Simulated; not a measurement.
The (11-22) surface of hcp Ru in its 1x1 cell, outermost plane spacing 1.15 Å in the ideal cut

Computed with PBE (plane waves to 420 eV, PAW).

Slab: 20 atoms, 10.3 Å thick at the start (thin: gaps and levels are the slab's own); k 8x8x1, smearing 0.1 eV, dipole-corrected; all atoms relaxed; held to the start's symmetry, so lower structures may exist; no spin, no spin-orbit, no U.

```json
{
 "surface energy (mean of both faces)": "3.18 J/m^2",
 "surface_energy_before_relaxation": "3.32 J/m²",
 "work_function_of_the_top_face": "4.60 eV",
 "energy_released_by_relaxation": "0.44 eV",
 "cost": "roughly 13 core-minutes"
}
```
